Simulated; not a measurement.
The reference is KF in the rock salt structure (space group Fm-3m, No. 225).

```yaml
crystal:
  lattice:
    - [0.00000, 2.71037, 2.71037]
    - [2.71037, 0.00000, 2.71037]
    - [2.71037, 2.71037, 0.00000]
  atoms:
    - { symbol: K, position: [0.00000, 0.00000, 0.00000] }
    - { symbol: F, position: [0.50000, 0.50000, 0.50000] }
```

Cartesian axes are those of the cell as printed.

Method: PBE, PAW, cutoff 420 eV, no spin-orbit coupling.

Strains are applied to the cell and any free atomic positions relax.

One change was made to it. Results:

The valence-band top at Γ (three highest levels, from the VBM) changes from 0.00, 0.00, 0.00 eV to 0.00, -0.02, -0.02 eV; the band gap rises by 0.06 eV to 6.02 eV; the energy grows by 0.9 meV/atom; the pressure (mean of the normal stresses, compression positive) goes from zero to 0.47 GPa.

### Question
Which of these changes matches the shifts?
A. uniaxial strain ε_zz = −1.50 %
B. uniaxial strain ε_zz = −3.00 %
C. uniaxial strain ε_zz = +2.50 %
D. uniaxial strain ε_zz = +1.50 %
E. uniaxial strain ε_zz = +0.50 %

### Answer
A, uniaxial strain ε_zz = −1.50 %. For comparison, the band gap in the other runs: uniaxial strain ε_zz = −3.00 % gives 6.08 eV; uniaxial strain ε_zz = +2.50 % gives 5.83 eV; uniaxial strain ε_zz = +1.50 % gives 5.88 eV; uniaxial strain ε_zz = +0.50 % gives 5.93 eV.

Whether these cells are dynamically stable was not tested.
